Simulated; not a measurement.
A 160-atom cell of Ge on the Ga site in beta Ga2O3, charge +1, off equilibrium (a step of a relaxation). These are PBE, PAW (plane waves to 420 eV) values and carry that method's errors. Γ-point k-points, no spin polarisation. The relaxation began from host sites, with small random moves. Other starts of this defect can end lower.

```
160
Lattice="12.455 0.000 0.002 0.000 12.334 0.000 -2.785 0.000 11.420" Properties=species:S:1:pos:R:3 pbc="T T T"
Ge    -0.063    -0.013     4.522
Ga     1.537     1.579     1.776
Ga     3.313    -0.002     3.916
Ga     4.813     1.542     1.169
Ga     6.242     1.543     4.546
Ga     7.752     0.000     1.794
Ga     9.509     1.548     3.898
Ga    11.043    -0.009     1.172
O     -0.960     1.497     4.257
O      1.869     0.003     0.638
O      1.305    -0.018     3.310
O      3.424     1.523     2.482
O      2.954     1.543     5.088
O      5.804     0.002     1.475
O      5.245     0.000     4.249
O      8.103     1.542     0.627
O      7.600     1.539     3.223
O      9.696     0.010     2.493
O      9.212     0.000     5.088
O     12.060     1.544     1.488
Ga    -1.379     0.004    10.249
Ga     0.136     1.584     7.537
Ga     1.910     0.000     9.624
Ga     3.444     1.539     6.896
Ga     4.852     1.543    10.250
Ga     6.383    -0.001     7.507
Ga     8.135     1.543     9.629
Ga     9.673    -0.011     6.887
O     -2.370     1.547     9.953
O      0.435    -0.020     6.265
O     -0.015     0.005     8.917
O      2.053     1.536     8.185
O      1.549     1.542    10.791
O      4.437    -0.001     7.177
O      3.848     0.002     9.956
O      6.727     1.542     6.336
O      6.219     1.543     8.936
O      8.297     0.003     8.200
O      7.798     0.003    10.796
O     10.678     1.541     7.165
Ga     0.041     3.071     4.540
Ga     1.541     4.649     1.784
Ga     3.303     3.078     3.934
Ga     4.817     4.627     1.178
Ga     6.242     4.624     4.539
Ga     7.753     3.084     1.792
Ga     9.535     4.626     3.913
Ga    11.051     3.089     1.171
O     -0.973     4.604     4.242
O      1.893     3.106     0.614
O      1.383     3.067     3.226
O      3.449     4.618     2.490
O      2.949     4.624     5.093
O      5.809     3.078     1.473
O      5.242     3.082     4.245
O      8.108     4.624     0.628
O      7.612     4.616     3.229
O      9.692     3.070     2.491
O      9.216     3.067     5.079
O     12.052     4.627     1.470
Ga    -1.385     3.093    10.247
Ga     0.150     4.636     7.513
Ga     1.912     3.095     9.635
Ga     3.432     4.625     6.888
Ga     4.848     4.628    10.250
Ga     6.375     3.086     7.507
Ga     8.130     4.628     9.625
Ga     9.658     3.085     6.886
O     -2.381     4.634     9.949
O      0.504     3.072     6.336
O     -0.014     3.093     8.936
O      2.064     4.622     8.197
O      1.565     4.628    10.800
O      4.433     3.087     7.179
O      3.853     3.083     9.954
O      6.723     4.621     6.333
O      6.219     4.624     8.936
O      8.299     3.083     8.195
O      7.792     3.081    10.799
O     10.664     4.621     7.170
Ga     0.021     6.158     4.540
Ga     1.540     7.715     1.794
Ga     3.303     6.163     3.923
Ga     4.824     7.710     1.178
Ga     6.244     7.706     4.537
Ga     7.765     6.166     1.795
Ga     9.532     7.703     3.915
Ga    11.050     6.168     1.169
O     -0.974     7.714     4.245
O      1.887     6.178     0.617
O      1.381     6.166     3.224
O      3.458     7.713     2.490
O      2.950     7.707     5.092
O      5.819     6.168     1.475
O      5.242     6.164     4.246
O      8.107     7.716     0.628
O      7.611     7.711     3.228
O      9.688     6.165     2.486
O      9.196     6.164     5.087
O     12.050     7.708     1.471
Ga    -1.382     6.172    10.245
Ga     0.149     7.707     7.513
Ga     1.911     6.175     9.631
Ga     3.437     7.705     6.890
Ga     4.847     7.712    10.250
Ga     6.378     6.165     7.502
Ga     8.131     7.709     9.623
Ga     9.662     6.165     6.887
O     -2.382     7.711     9.946
O      0.494     6.168     6.330
O     -0.011     6.168     8.935
O      2.067     7.707     8.200
O      1.561     7.714    10.803
O      4.433     6.165     7.179
O      3.854     6.171     9.958
O      6.726     7.711     6.333
O      6.217     7.712     8.938
O      8.294     6.167     8.194
O      7.785     6.168    10.797
O     10.663     7.706     7.175
Ga     0.052     9.225     4.531
Ga     1.541    10.786     1.762
Ga     3.313     9.239     3.925
Ga     4.813    10.795     1.174
Ga     6.240    10.790     4.545
Ga     7.762     9.252     1.792
Ga     9.507    10.781     3.924
Ga    11.051     9.243     1.167
O     -0.966    10.814     4.250
O      1.885     9.245     0.613
O      1.380     9.246     3.217
O      3.428    10.815     2.492
O      2.959    10.785     5.096
O      5.809     9.258     1.477
O      5.245     9.251     4.244
O      8.110    10.799     0.625
O      7.599    10.795     3.222
O      9.688     9.257     2.491
O      9.204     9.253     5.089
O     12.047    10.799     1.485
Ga    -1.380     9.248    10.239
Ga     0.150    10.793     7.497
Ga     1.905     9.252     9.634
Ga     3.443    10.786     6.878
Ga     4.848    10.797    10.245
Ga     6.378     9.247     7.507
Ga     8.135    10.792     9.628
Ga     9.665     9.245     6.893
O     -2.372    10.796     9.948
O      0.496     9.253     6.334
O     -0.010     9.249     8.930
O      2.061    10.804     8.180
O      1.549    10.795    10.796
O      4.434     9.246     7.179
O      3.847     9.255     9.957
O      6.728    10.792     6.335
O      6.217    10.795     8.935
O      8.296     9.254     8.199
O      7.791     9.255    10.795
O     10.663    10.793     7.163
```

**Question.** Which atoms (counted from 1) feel the largest forces, and how much energy is released by the end of this relaxation?

**Answer.** 
```tsv
atom	Fx	Fy	Fz	size (eV/Å)
Ge1	1.06	-0.09	0.43	1.14
O30	-0.04	0.28	-0.69	0.75
Ga41	0.20	0.53	0.18	0.59
Ga127	-0.52	0.06	-0.21	0.57
Ga142	-0.06	-0.41	0.36	0.55
```
Relaxation lowers the energy by 0.12 eV.
